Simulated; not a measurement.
**Na2Te, response to strain**

Base system: Na2Te in the anti-fluorite structure (space group Fm-3m, No. 225; a = 7.2460 Å).

Strains are applied to the cell and any free atomic positions relax.

Computed with PBEsol (plane waves to 420 eV, PAW, no spin-orbit coupling).

Notes on the quantities. energy relative to the base: free energy F; hole mass: degenerate bands, along [100].

```csv
case,energy relative to the base,shortest interatomic distance,hole mass,band gap
base,0 meV/atom,3.138 Å,"0.28, 1.6, 1.6 mₑ (at Γ)",2.02 eV
isotropic strain −3.00 %,+18 meV/atom,3.044 Å,"0.28, 1.5, 1.5 mₑ (at Γ)",2.27 eV
isotropic strain −2.50 %,+12 meV/atom,3.059 Å,"0.28, 1.5, 1.5 mₑ (at Γ)",2.22 eV
isotropic strain −1.50 %,+4.3 meV/atom,3.091 Å,"0.28, 1.5, 1.5 mₑ (at Γ)",2.14 eV
isotropic strain −1.00 %,+1.9 meV/atom,3.106 Å,"0.28, 1.5, 1.5 mₑ (at Γ)",2.10 eV
isotropic strain −0.50 %,+0.5 meV/atom,3.122 Å,"0.28, 1.5, 1.5 mₑ (at Γ)",2.06 eV
isotropic strain +0.50 %,+0.4 meV/atom,3.153 Å,"0.28, 1.6, 1.6 mₑ (at Γ)",1.98 eV
isotropic strain +1.00 %,+1.7 meV/atom,3.169 Å,"0.28, 1.6, 1.6 mₑ (at Γ)",1.94 eV
isotropic strain +1.50 %,+3.8 meV/atom,3.185 Å,"0.28, 1.6, 1.6 mₑ (at Γ)",1.91 eV
isotropic strain +2.00 %,+6.7 meV/atom,3.200 Å,"0.28, 1.6, 1.6 mₑ (at Γ)",1.87 eV
```

Spin-orbit coupling, missing from the scalar runs, can matter with Te. Effective masses come from finite differences of ±0.01 Å⁻¹. Stability against distortions was not tested.

The program is an electronic-structure code.
